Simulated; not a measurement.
Amorphous carbon (C₆₄)

Preparation: random packing, a CHGNet melt and quench, and a DFT relaxation. The hot cell started wider than the set density and was brought back towards it in steps. It is the lowest in DFT energy of 2 quenches. It is a model cell: composition and starting density were chosen by hand, and all elements were melted together. No dispersion term was used. It was annealed in between by ab initio MD, 161 steps of 1.0 fs from 2475 K.

The numbers are results of PBE, scalar-relativistic without spin-orbit coupling (plane waves to 420 eV, PAW), not measurements. Geometry, pressure, stress and energy are those of the PBE run. Its sampling: a 2×2×2 Γ-centred mesh; Fermi-Dirac width 0.05 eV; no spin polarisation. The levels at the Fermi energy are partly filled. A closed spacing in one fast-quenched cell at PBE doesn't show the material to be a metal.

```yaml
number_of_atoms_in_the_cell: 64
Density (held, not predicted): 2.14 g/cm³
volume_per_atom: 62.9 bohr³
Pressure on a 2×2×2 Γ-centred mesh: -3.08 GPa
Largest force and stress component on that mesh (the relaxation ran on one k-point at (1/4, 1/4, 1/4)): 0.42 eV/Å and 3.5 GPa
Energy relative to graphite (lowest mix at this level among the phases computed, not always the ambient ones): 0.604 eV/atom
Gap on a 2×2×2 Γ-centred mesh (PBE): within the smearing (under twice its width)
```

Neighbours within C-C 1.76 Å count as bonded.

| Property | Result |
|---|---|
| Mean coordination of C | 3.06 (60 with 3, 4 with 4) |
| Mean C-C bond | 1.458 Å (spread 0.060 Å, 98 counted) |
| Bond angle at C | mean 118.2°, spread 12.8° |

Its density started from a set value of 2.14 g/cm³. The simulated quench (nominally 410 K/ps over its main leg) is rapid and tends to freeze in more defects than a deposited or slowly cooled glass has. Values belong to this one cell and scatter from quench to quench. The volume was held where the preparation left it and the shape relaxed, at a PBE pressure of -3.1 GPa (tension). Stress components on the final sampling reach 3.5 GPa. On a 2×2×2 Γ-centred mesh force components of up to 0.42 eV/Å stay, since the relaxation ran on one k-point at (1/4, 1/4, 1/4).
